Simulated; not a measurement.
NaNbO3 (P4/mbm, No. 127, 10 atoms in the cell; start mp-4419; a measured phase of this formula has another space group), treated with LDA (plane waves, PAW).

Run with plane-wave cutoff 520 eV, 6×6×8 k mesh (along the axes of the cell as run), Fermi–Dirac smearing 0.01 eV, no spin polarisation, scalar-relativistic PAW data made under PBE.

Cell (relaxed at this level):

```
NaNbO3
1.0
    5.40734     0.00000     0.00000
    0.00000     5.40734     0.00000
    0.00000     0.00000     3.92779
Na Nb O
2 2 6
Direct
  0.00000   0.50000   0.50000
  0.50000   0.00000   0.50000
  0.50000   0.50000   0.00000
  0.00000   0.00000   0.00000
  0.80913   0.69087   0.00000
  0.19087   0.30913   0.00000
  0.30913   0.80913   0.00000
  0.69087   0.19087   0.00000
  0.00000   0.00000   0.50000
  0.50000   0.50000   0.50000
```

Question: What does this level give for the band gap and Γ–Γ gap?

Answer: 
- band gap = 1.70 eV (on the SCF k mesh)
- Γ–Γ gap = 2.26 eV

Note: the relaxation could not lower the start's symmetry, so the cell can be a saddle point above a distorted one.

Spin–orbit coupling is not included.

Computed values are for the static lattice.

It cost about 90 core-seconds (a rough figure) of CPU time.

A start named mp-… is a Materials Project structure, which need not be a measured phase.
